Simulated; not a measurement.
Worked sum: formation energy of AlRh (CsCl type, Pm-3m) from the elements

Subject: the formation energy of AlRh (CsCl type, Pm-3m) from the elements. Reaction: Rh (fcc) + Al (fcc) → AlRh (CsCl type). The sign is products less reactants. The value is per atom of the solid.

AlRh (CsCl type, Pm-3m), 2 atoms in the cell; this is a cell from a database of computed structures that this text hasn't matched to a measured one; spin state with PBE: run without spin. Conventional cell: a = b = c = 3.002 Å, α = β = γ = 90.00°.

Setting: static, neutral cells (PAW) whose structures rest at the PBE level. The program runs with its default PAW set. Other levels take these structures, unless marked own geometry. A dispersion term (D3(BJ), or D4 for r2SCAN) was computed beside these levels and is taken off wherever the name lacks it.

Total energies of the cells in eV, at zero smearing width. They compare only within one column; the weights balance every element.

```
cell              atoms  weight          PBE  r2SCAN (own geometry)
----------------  -----  ------  -----------  ---------------------
AlRh (CsCl type)      2      +1  -6942.54331            -6958.01711
Rh (fcc)              1      −1  -6402.88819            -6415.27277
Al (fcc)              1      −1   -537.50370             -540.41165
```

PBE: (-6942.54331) − (-6402.88819) − (-537.50370) = -2.151 eV; dividing by 2 atoms gives -1.08 eV/atom.

r2SCAN (own geometry): (-6958.01711) − (-6415.27277) − (-540.41165) = -2.333 eV; dividing by 2 atoms gives -1.17 eV/atom.

What follows from the PBE value: A formula unit of AlRh has 2 atoms, so it forms with -1.0757 × 2 = -2.151 eV, or -207.5 kJ/mol at 96.485 kJ/mol per eV.
